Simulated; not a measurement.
**A computed series for MgI2: response to strain**

Take MgI2 in the CdI2 type structure (space group P-3m1, No. 164; a = 4.124 Å, c = 6.831 Å; layered, stacked along the Cartesian z axis) as the base. Axes: x lies along a and z along c of the hexagonal cell.

Strains are applied to the cell and any free atomic positions relax; under biaxial strain the out-of-plane vector relaxes too.

Method: PBE-D3(BJ), PAW, 420 eV (without spin-orbit coupling).

```json
[
 {"biaxial strain, plane normal [001], relaxed out of plane (%)": "0", "out-of-plane strain (%)": "0.00"},
 {"biaxial strain, plane normal [001], relaxed out of plane (%)": "0.5", "out-of-plane strain (%)": "-0.27"},
 {"biaxial strain, plane normal [001], relaxed out of plane (%)": "1", "out-of-plane strain (%)": "-0.56"},
 {"biaxial strain, plane normal [001], relaxed out of plane (%)": "1.5", "out-of-plane strain (%)": "?"},
 {"biaxial strain, plane normal [001], relaxed out of plane (%)": "2", "out-of-plane strain (%)": "-1.18"},
 {"biaxial strain, plane normal [001], relaxed out of plane (%)": "2.5", "out-of-plane strain (%)": "-1.48"},
 {"biaxial strain, plane normal [001], relaxed out of plane (%)": "3", "out-of-plane strain (%)": "-1.78"}
]
```

Q: Fit ε⊥ = −νε + γε² (strains in %) to the rows shown and predict the withheld row.

A: Least squares on the printed values gives ν = 0.56 (the biaxial Poisson response) and γ = -0.013 (largest residual 0.01 %); this predicts -0.86 %, and the run gives -0.84 %, 0.02 higher.

Stability against distortions was not tested.
